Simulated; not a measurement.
BaTiS3 (model structure, from the cubic perovskite type, Pm-3m, No. 221): band gap by level of theory

No measured value is used here.

```
level (code)         value (eV)
-------------------  ----------
LDA               0.00
PBE               0.00
PBE+SOC           0.00
PBEsol            0.00
PBEsol+SOC        0.00
r²SCAN            0.00
r²SCAN+SOC        0.00
HSE06             0.29
```

Computed values are for a static lattice. Levels without +SOC have no spin–orbit coupling; where heavier elements are present it shifts gaps, mostly down, and can invert bands. A gap of zero means that the bands touch or overlap; how far they overlap is not shown.  HSE06: PBE has no gap here, and a hybrid on a coarse mesh can open a false one. Values are at the PBEsol cell. Cutoffs and k meshes differ between the levels. The program's density-functional and Hartree–Fock values are scalar-relativistic unless marked +SOC, with PAW data made under PBE.

A model structure was made by putting elements into a prototype or built by hand; it is no filed structure, need not be a known phase, and can be a saddle point held by its symmetry.

The program is a first-principles code.
